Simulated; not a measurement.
Starting geometry of a relaxation of a model of amorphous Al$_{28}$O$_{44}$Ge, as a machine-learned potential (CHGNet) left it. It is a model cell: composition and starting density were chosen by hand, and all elements were melted together.

```
Al28GeO44
1.0
    9.31066     0.00000     0.00000
    0.00000     9.31066     0.00000
    0.00000     0.00000     9.31066
Al O Ge
28 44 1
Direct
  0.85587   0.63173   0.43200
  0.82673   0.33028   0.52177
  0.76164   0.97919   0.96813
  0.30576   0.33033   0.60739
  0.52975   0.38984   0.09708
  0.03732   0.93704   0.32018
  0.22098   0.98068   0.11635
  0.02463   0.65885   0.12111
  0.52756   0.51788   0.76794
  0.24797   0.24794   0.23883
  0.69113   0.87523   0.42503
  0.99917   0.89205   0.59403
  0.99851   0.39849   0.74050
  0.73795   0.06459   0.66578
  0.20825   0.59611   0.79783
  0.72068   0.29834   0.88121
  0.51936   0.80175   0.72358
  0.69000   0.69480   0.12715
  0.01653   0.05578   0.85628
  0.90401   0.24434   0.14914
  0.54682   0.49716   0.43807
  0.18377   0.29251   0.96522
  0.49885   0.96421   0.16520
  0.65163   0.19531   0.35180
  0.33578   0.64709   0.13901
  0.30351   0.73059   0.47520
  0.13857   0.50075   0.42088
  0.85265   0.69110   0.80213
  0.64328   0.87670   0.07244
  0.08014   0.32039   0.13551
  0.52689   0.58852   0.11977
  0.01107   0.57850   0.80609
  0.01068   0.25732   0.86664
  0.89624   0.72252   0.59900
  0.26456   0.61551   0.31243
  0.49879   0.68035   0.45039
  0.87891   0.93993   0.42158
  0.54444   0.34947   0.29936
  0.00713   0.39618   0.54504
  0.44849   0.93962   0.84684
  0.99358   0.58052   0.30830
  0.73633   0.48974   0.46587
  0.55031   0.38469   0.89700
  0.73891   0.32262   0.07063
  0.33512   0.35842   0.08809
  0.68222   0.19678   0.54138
  0.92893   0.06544   0.66807
  0.25122   0.33867   0.41402
  0.84896   0.64614   0.03564
  0.80374   0.37336   0.72715
  0.22288   0.39538   0.78472
  0.35826   0.83896   0.14286
  0.38007   0.10692   0.16964
  0.83679   0.24315   0.32927
  0.06780   0.84398   0.15659
  0.74013   0.72902   0.30932
  0.13674   0.08476   0.26421
  0.90035   0.07572   0.05084
  0.21208   0.59095   0.58221
  0.65959   0.66040   0.77536
  0.65380   0.90379   0.61077
  0.13792   0.85332   0.45998
  0.69280   0.11254   0.84585
  0.47511   0.42420   0.60559
  0.18811   0.61858   0.01575
  0.39399   0.64866   0.79995
  0.86783   0.87501   0.85552
  0.37593   0.85901   0.60070
  0.19070   0.08631   0.95620
  0.12694   0.91137   0.75488
  0.60032   0.01170   0.32271
  0.30294   0.14968   0.64706
  0.30545   0.98518   0.73003
```

Computed with PBE, scalar-relativistic without spin-orbit coupling (plane waves to 420 eV, PAW). Sampling: the zone centre alone; Fermi-Dirac width 0.02 eV; no spin polarisation. The cell may change its shape at fixed volume.

Neighbours within Al-Al 2.66 Å, Al-O 2.28 Å, Al-Ge 2.65 Å, O-O 1.58 Å, O-Ge 2.23 Å, Ge-Ge 2.81 Å count as bonded. Two cations that share two anions don't count as bonded, nor two that share one unless they lie closer than Al-Al 2.59 Å, Al-Ge 2.58 Å, Ge-Ge 2.57 Å.

### Question
What does the relaxation do?

### Answer
The energy falls by 12 meV/atom in 14 steps, and the largest force component goes from 0.36 to 0.013 eV/Å. Self-consistency was reached. Stress components of up to 0.1 GPa stay. Mean coordination at one set of cut-offs (metal atoms count anions alone where O, N, F or Cl are present): Al 4.50 to 4.50, O 2.95 to 2.95, Ge 4.00 to 4.00.

### Question
Which 12 atoms move most, and how (Å, apart from the cell's own change and a common shift)?

### Answer

```json
[
 {"atom": "O36", "dx": "-0.08", "dy": "-0.14", "dz": "0.41"},
 {"atom": "Al17", "dx": "-0.04", "dy": "-0.12", "dz": "-0.27"},
 {"atom": "Al11", "dx": "0.15", "dy": "0.18", "dz": "-0.15"},
 {"atom": "O71", "dx": "0.09", "dy": "0.08", "dz": "-0.16"},
 {"atom": "O68", "dx": "-0.05", "dy": "0.12", "dz": "-0.12"},
 {"atom": "O67", "dx": "-0.02", "dy": "-0.12", "dz": "-0.12"},
 {"atom": "Al12", "dx": "-0.05", "dy": "-0.07", "dz": "0.14"},
 {"atom": "Al19", "dx": "0.07", "dy": "0.15", "dz": "0.01"},
 {"atom": "O59", "dx": "-0.11", "dy": "0.08", "dz": "0.05"},
 {"atom": "O30", "dx": "0.05", "dy": "-0.07", "dz": "0.11"},
 {"atom": "Al23", "dx": "0.00", "dy": "0.01", "dz": "-0.14"},
 {"atom": "O64", "dx": "0.02", "dy": "-0.11", "dz": "0.08"}
]
```
